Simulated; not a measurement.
A run: C with a change (biaxial strain −0.50 %, plane normal [001], relaxed out of plane); plane-wave PAW DFT at the PBEsol level (420 eV), spin-orbit coupling left out.

Input:

Input:
```yaml
crystal:
  lattice:
    - [2.5003475117, 0, 0]
    - [0, 2.5003475117, 0]
    - [1.2501737559, -1.2501737559, 1.7813394096]
  atoms:
    - { symbol: C, position: [0, 0, 0] }
    - { symbol: C, position: [0.75, 0.75, 0.5] }
basis: { ecutwfc: 420, ecutrho_ratio: 4, xc_grid: 2, fft_grid_basis: typed }
kpoints: { mp_grid: { grid: [16, 16, 16] } }
hamiltonian:
  xc: pbesol
  dispersion: none
  pseudopotentials: { kind: paw }
scf: { occupations: { method: fermi_dirac, width: 0.05 } }
relax: { f_tol: 0.005, max_steps: 50, cell: { stress_tol: 0.01, fix: [a, b, gamma] } }
output: { forces: true, stress: true }
checkpoint: { write: state.ck, write_every: 1000 }
```

Output (explanatory and most iteration lines left out):

```
Relaxation: its limit of steps is 50 (relax.max_steps)
Pseudopotential: C, paw, valence charge 4
Crystal: 2 atoms, lattice volume = 11.136 Å³
Basis set: ecut = 420 eV, 213 PW (Γ), exchange–correlation on 36×36×36 points (8 copies of the dense FFT grid, shifted against one another)
Bands: 8, of which v1, the nominal top of the filled ones, is band 4 counted from 1 (3 counted from 0)
Symmetry: 16 space group operations
Space group: I41/amd (ITA 141), of the structure as read, at distance tolerance 2.2e-5 Å
k-points: 349 of 4096
Functional: x = pbesol(κ = 0.804, μ = 0.12345679012345678), c = pbesol(β = 0.046)
SCF iter   1: F=—  HF=-493.334751 eV  |F-HF|=—  |Δ(HF+E_count)|=         —  Δρ=6.01e-3  dr2=3.21e-3  ethr=1.77e-3  ⟨swp⟩=4.7  Hψ=18037  notcnv=0
SCF iter   2: F=—  HF=-493.333901 eV  |F-HF|=—  |Δ(HF+E_count)|=   8.50e-4  Δρ=2.40e-3  dr2=5.10e-4  ethr=4.01e-5  ⟨swp⟩=1.0  Hψ=5590  notcnv=0
SCF 1 converged in 6 iterations: F = -493.333797 eV  dr2 = 3.09e-14
relax step   1: F+E_penalty+E_count = -493.33379664 eV  Δ(F+E_penalty+E_count) = +0.000e0 eV  max|allowed force component| = 1.943e-16 eV/Å  Δτ_max = 0.0000 Å  P = +3.440 GPa  Ω = 11.136 Å³  fix = [a, b, gamma]  reactions: a +5.807, b +5.807 GPa  (6 SCF iters, dr2 threshold 1.00e-7 eV, accepted)
[... steps on the carried basis left out ...]
relax step   5: F+E_penalty+E_count = -493.33384623 eV  Δ(F+E_penalty+E_count) = -1.261e-6 eV  max|allowed force component| = 5.551e-17 eV/Å  Δτ_max = 0.0000 Å  P = +3.988 GPa  Ω = 11.123 Å³  energy of the carried Pulay correction = +1.250e-6 eV  fix = [a, b, gamma]  reactions: a +5.982, b +5.982 GPa  (6 SCF iters, accepted)
Crystal: 2 atoms, lattice volume = 11.123 Å³
SCF iter   1: F=—  HF=-493.333846 eV  |F-HF|=—  |Δ(HF+E_count)|=         —  Δρ=6.47e-8  dr2=1.37e-13  ethr=2.04e-8  ⟨swp⟩=3.4  Hψ=26865  notcnv=0
SCF iter   2: F=—  HF=-493.333846 eV  |F-HF|=—  |Δ(HF+E_count)|=   1.72e-7  Δρ=3.28e-8  dr2=3.68e-14  ethr=1.00e-14 (applied; sched 1.00e-12)  ⟨swp⟩=3.3  Hψ=5574  notcnv=0
SCF 6 converged in 7 iterations: F = -493.333846 eV  dr2 = 2.00e-16
SCF converged after 7 iterations
Free energy (F): -493.333846 eV
Internal energy: -493.333846 eV  (E = F + TS)
E sigma→0 (E₀):  -493.333846 eV
Fermi energy:    15.647741 eV
--- Forces (eV/Å), atoms counted from 1 ---
  atom   1  C      0.00000000    -0.00000000     0.00000000
  atom   2  C     -0.00000000     0.00000000     0.00000000
--- Stress (GPa, compression-positive) ---
        5.982195       0.000000      -0.000000
        0.000000       5.982195       0.000000
       -0.000000       0.000000      -0.000243
  P = ⅓ Tr σ = 3.9880 GPa (39.880 kbar)
--- Relaxed structure (4 steps of the walk, 4 accepted, 2 SCFs on fresh bases) ---
  cell:  # Å, volume = 11.1233 Å³
    - [2.5003475117, 2.462396017629024e-22, -3.509082216529733e-11]
    - [2.462396063695853e-22, 2.5003475117, 3.509082249354011e-11]
    - [1.2501737558749704, -1.2501737558749704, 1.7792350766800742]
  atoms:
    - { symbol: C, position: [7.884700671460561e-35, -3.2767867794905995e-34, -1.047383010483212e-34] }
    - { symbol: C, position: [0.7500000000000001, 0.75, 0.5] }
```

No phonon test of stability was made. The cell was made from C in the diamond structure (space group Fd-3m, No. 227) by this change: biaxial strain −0.50 %, plane normal [001], relaxed out of plane.
